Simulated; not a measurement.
A structure of (Ga,Ir)2O3 alloy cell Ga3IrO6 (corundum start) off equilibrium:

```
CELL_PARAMETERS angstrom
      2.56284    -4.43897     0.00000
      2.57142     1.48461     4.54487
     -5.13627    -2.96543     4.54002
ATOMIC_POSITIONS crystal
  Ir 0.99847 0.31115 0.15443
  Ga 0.50317 0.78186 0.64295
  Ga 0.00393 0.71931 0.84595
  Ga 0.49555 0.20106 0.36463
  Ir 0.99847 0.68885 0.34557
  Ga 0.50317 0.21814 0.85705
  Ga 0.00393 0.28069 0.65405
  Ga 0.49555 0.79894 0.13537
  O  0.83908 0.33349 0.41639
  O  0.34606 0.84859 0.89722
  O  0.15711 0.64961 0.60143
  O  0.64305 0.15116 0.09661
  O  0.79839 0.00000 0.75000
  O  0.32960 0.50000 0.25000
  O  0.19747 0.00000 0.25000
  O  0.70171 0.50000 0.75000
  O  0.34606 0.15141 0.60278
  O  0.83908 0.66651 0.08361
  O  0.64305 0.84884 0.40339
  O  0.15711 0.35039 0.89857
```

All values below come from PBE (plane waves to 420 eV, PAW). Scalar-relativistic, without spin–orbit coupling. Its k-point mesh 5×4×3, Fermi–Dirac width 0.01 eV.

Task: What forces act on the atoms (eV/Å, in the order given), and what is the pressure?

Result: 
```
atom      Fx      Fy      Fz
----  ------  ------  ------
Ir1    0.013  -0.237  -2.578
Ga2   -0.059  -0.045   0.254
Ga3    0.023   0.053  -0.038
Ga4   -0.099  -0.037  -0.240
Ir5    0.199  -0.130   2.578
Ga6    0.068   0.029  -0.254
Ga7   -0.057   0.007   0.038
Ga8    0.081   0.067   0.240
O9     0.742   0.091  -0.043
O10   -0.040  -0.092   0.095
O11   -0.074   0.199  -0.240
O12   -0.051  -0.169   0.223
O13    0.027  -0.046   0.000
O14   -0.429   0.743   0.000
O15   -0.007   0.013   0.000
O16   -0.023   0.039   0.000
O17    0.100  -0.012  -0.095
O18   -0.450  -0.597   0.043
O19    0.172  -0.040  -0.223
O20   -0.136   0.164   0.240
```

Pressure: 0.90 GPa.
